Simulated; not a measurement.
Take W in the bcc (W type) structure (space group Im-3m, No. 229; a = 3.1839 Å; relaxed with 0.1 eV smearing) as the base. Axes: x, y, z lie along the cube axes.

One thing is altered: uniaxial stress, 5 GPa compression along z, with the cell and atoms free to relax against it.

Levels (PAW, earlier PAW set): PBE (420 eV, no spin-orbit coupling); r2SCAN (500 eV, no spin-orbit coupling).

The geometry is relaxed with PBE.

- PBE pressure: 1.7 GPa

How does going to r2SCAN change the pressure?

The pressure drops by 4.3 GPa to -2.6 GPa.

Single points use the geometry relaxed with PBE. Their cutoffs differ, which shifts pressures a little. Load acts through the strain it causes; cell and atoms are relaxed under it. Beyond what the load breaks, stability against distortions was not tested. The final runs are not spin-polarised.
